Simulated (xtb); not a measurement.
xtb 6.7.1, GFN2-xTB: Mn(F)(acac)(dme) (CC1=CC(C)=[O]->[Mn]2([F])([O]1)<-[O](C)CC[O]->2C), charge 0, multiplicity 6, 32 atoms. The geometry is a generated start, not checked to be a minimum at this level.

```json
{
  "method": "GFN2-xTB",
  "--acc": "1 (default)",
  "--etemp (K)": "300 (default)",
  "detailed input (--input)": "none: ANC optimiser, Lindh (1995) Hessian, microcycle=20, maxdispl=1.0, hlow=0.01 (default)",
  "basis_functions": "83",
  "valence_electrons": "91"
}
```

Charge 0 and multiplicity 6 are set for this test and not shown to be the ground state. GFN-xTB has no spin term: --uhf 5 sets the occupations alone.

The structure is relaxed from this start with --opt LEVEL for the levels crude, sloppy, loose, lax, normal, tight, vtight, extreme, once each. Up to the end of the extreme run atoms move by at most 0.97 Å along an axis.

Which level is enough to come within 5 meV of the tightest end point?

normal: 45 cycles against 68, ending 1.2 meV above.

```json
[
 {"level": "crude", "cycles": "1", "energy above the extreme run (meV)": "31", "gradient norm (eV/Å)": "0.17"},
 {"level": "sloppy", "cycles": "1", "energy above the extreme run (meV)": "31", "gradient norm (eV/Å)": "0.17"},
 {"level": "loose", "cycles": "1", "energy above the extreme run (meV)": "31", "gradient norm (eV/Å)": "0.17"},
 {"level": "lax", "cycles": "4", "energy above the extreme run (meV)": "29", "gradient norm (eV/Å)": "0.099"},
 {"level": "normal", "cycles": "45", "energy above the extreme run (meV)": "1.2", "gradient norm (eV/Å)": "0.042"},
 {"level": "tight", "cycles": "58", "energy above the extreme run (meV)": "0.047", "gradient norm (eV/Å)": "0.011"},
 {"level": "vtight", "cycles": "65", "energy above the extreme run (meV)": "under 0.01", "gradient norm (eV/Å)": "0.0022"},
 {"level": "extreme", "cycles": "68", "energy above the extreme run (meV)": "—", "gradient norm (eV/Å)": "0.0020"}
]
```
